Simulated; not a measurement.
For cubic perovskite CsSnI3 (cubic high-temperature phase), PBEsol+SOC (plane waves, PAW) gives:

| Item | Value |
|---|---|
| equilibrium lattice constant a | 6.135 Å |
| bulk modulus B0 | 18.0 GPa |
| band gap at the measured cell | 0.10 eV |

Task: What does Hartree–Fock (PAW) give for the same quantities?

Result: 
- lattice constant a: 6.565 Å (rises by 7.0 %)
- bulk modulus: 12.9 GPa (falls by 28 %)
- band gap at the measured cell: 4.79 eV (grows by 4.69 eV)

Changes are worked out from the printed values.

Unless a cell is named, each level is at its own relaxed cell (PBEsol+SOC 46.19, Hartree–Fock 56.60 Å³/atom).

Levels without +SOC have no spin–orbit coupling; where heavier elements are present it shifts gaps, mostly down, and can invert bands. Density-functional gaps are differences of (generalised) Kohn–Sham levels.

Caveats: Hartree–Fock's cell volume is over a tenth larger than the published one in the same cubic phase, as the method leaves out electron correlation, dispersion included; the relaxation could not lower the start's symmetry, so the cell can be a saddle point above a distorted one (PBEsol+SOC, Hartree–Fock). The program's density-functional and Hartree–Fock values are scalar-relativistic unless marked +SOC, with PAW data made under PBE.
